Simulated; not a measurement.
## YN with two functionals, strain tensor (xx, yy, zz, yz, xz, xy) = (−0.54, −1.53, −1.18, +0.25, +1.31, −1.12) %

The reference is YN in the rock salt structure (space group Fm-3m, No. 225; a = 4.9058 Å). Axes: x, y, z lie along the cube axes.

(Cell as relaxed with PBE.)

Levels (PAW): PBE (420 eV, scalar-relativistic without spin-orbit coupling); PBEsol (420 eV, scalar-relativistic without spin-orbit coupling).

Each level relaxes its own structure.

```json
[
 {"base": "volume per atom", "PBE": "14.76 Å³", "PBEsol": "14.31 Å³"},
 {"base": "lattice parameter a", "PBE": "9.271 bohr", "PBEsol": "9.177 bohr"},
 {"base": "band gap", "PBE": "0.21 eV", "PBEsol": "0.08 eV"}
]
```

It is then changed as follows: strain tensor (xx, yy, zz, yz, xz, xy) = (−0.54, −1.53, −1.18, +0.25, +1.31, −1.12) %; the atoms relax in the strained cell.

```csv
quantity,PBE,PBEsol
shortest interatomic distance,4.565 bohr,(withheld)
"pressure (mean of the normal stresses, compression positive)",5.6 GPa,(withheld)
energy relative to the base (free energy F),+16 meV/atom,(withheld)
```

Problem. What does PBEsol give?

Solution. 
- shortest interatomic distance, PBEsol: 4.519 bohr
- pressure (mean of the normal stresses, compression positive), PBEsol: 6.0 GPa
- energy relative to the base (free energy F), PBEsol: +16 meV/atom

PBE's shortest interatomic distance lies 0.046 bohr above PBEsol's (1.0 %); PBE's pressure lies 0.4 GPa below PBEsol's; the two agree on the energy relative to the base. Neither level is exact; PBEsol is the comparison here, not a measurement.

The mesh was chosen for an insulator and is coarse for the gapless case. Whether these cells are dynamically stable was not tested. The final runs are not spin-polarised. A zero or small gap of YN can be the functional's error rather than a property of the material.
